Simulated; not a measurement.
A 97-atom cell of H interstitial started on O in alpha cristobalite, charge +1, off equilibrium (a step of a relaxation). These are PBE, PAW (plane waves to 420 eV) values and carry that method's errors. 2×2×2 shifted k-points, no spin polarisation. The relaxation began from host sites, with small random moves. Other starts of this defect can end lower.

```
97
Lattice="10.166 0.000 0.000 0.000 10.166 0.000 0.000 0.000 14.198" Properties=species:S:1:pos:R:3 pbc="T T T"
Si     1.062     4.034     1.768
Si     1.512     1.495    -0.005
Si     3.587     3.592     3.554
Si     4.093     1.056     5.343
O      0.526     1.205     5.760
O      1.266     0.495     1.258
O      1.330     3.020     0.532
O      2.054     3.730     3.031
O      3.003     1.302     6.555
O      3.754     2.070     4.134
O      3.854     4.614     4.790
O      4.598     3.823     2.314
Si     1.014     4.049     8.880
Si     1.548     1.503     7.186
Si     3.595     3.590    10.629
Si     4.041     1.051    12.402
O      0.479     1.208    12.974
O      1.118     0.446     8.291
O      1.231     3.012     7.614
O      2.075     3.749    10.061
O      3.031     1.318    13.646
O      3.768     2.064    11.159
O      3.840     4.608    11.866
O      4.618     3.867     9.395
Si     1.075     9.134     1.782
Si     1.518     6.578     0.018
Si     3.593     8.685     3.567
Si     4.043     6.136     5.332
O      0.484     6.309     5.825
O      1.256     5.564     1.266
O      1.359     8.101     0.570
O      2.059     8.899     3.069
O      3.020     6.397     6.568
O      3.768     7.166     4.105
O      3.862     9.704     4.819
O      4.595     8.967     2.326
Si     1.015     9.072     8.875
Si     1.488     6.571     7.076
Si     3.592     8.673    10.633
Si     4.033     6.130    12.407
O      0.475     6.319    12.998
O      1.197     5.553     8.312
O      1.294     8.098     7.609
O      2.070     8.870    10.080
O      3.030     6.398    13.658
O      3.756     7.150    11.169
O      3.856     9.694    11.864
O      4.605     8.940     9.386
Si     6.108     4.032     1.748
Si     6.571     1.495    -0.021
Si     8.656     3.626     3.507
Si     8.993     1.041     5.265
O      5.594     1.257     5.915
O      6.288     0.485     1.224
O      6.386     3.020     0.515
O      7.133     3.756     2.986
O      8.153     1.324     6.595
O      8.850     2.090     4.072
O      8.938     4.611     4.765
O      9.694     3.852     2.291
Si     6.156     4.061     8.907
Si     6.611     1.510     7.163
Si     8.670     3.590    10.692
Si     9.122     1.036    12.434
O      5.566     1.228    12.930
O      6.355     0.472     8.370
O      6.466     3.031     7.677
O      7.144     3.786    10.162
O      8.103     1.307    13.669
O      8.857     2.058    11.196
O      8.956     4.592    11.934
O      9.673     3.865     9.434
Si     6.109     9.129     1.753
Si     6.557     6.575    -0.008
Si     8.660     8.657     3.503
Si     9.119     6.135     5.307
O      5.566     6.308     5.870
O      6.272     5.561     1.232
O      6.364     8.098     0.530
O      7.140     8.867     2.991
O      8.111     6.405     6.547
O      8.848     7.152     4.066
O      8.929     9.692     4.750
O      9.705     8.971     2.309
Si     6.143     9.102     8.889
Si     6.592     6.584     7.102
Si     8.662     8.644    10.675
Si     9.120     6.122    12.463
O      5.558     6.302    12.939
O      6.341     5.574     8.350
O      6.426     8.113     7.632
O      7.138     8.823    10.138
O      8.093     6.397    13.691
O      8.848     7.125    11.213
O      8.946     9.680    11.890
O      9.669     8.894     9.417
H      1.092     1.005     5.003
```

**Question.** Which atoms (counted from 1) feel the largest forces, and how much energy is released by the end of this relaxation?

**Answer.** 
```csv
atom,Fx,Fy,Fz,size (eV/Å)
H97,0.42,-0.14,-0.57,0.73
O5,-0.41,0.09,0.44,0.61
O83,0.08,0.19,0.26,0.33
Si52,-0.24,-0.08,-0.05,0.26
Si75,-0.06,-0.11,-0.21,0.25
Si14,0.04,0.18,0.16,0.24
```
Relaxation lowers the energy by 0.060 eV.
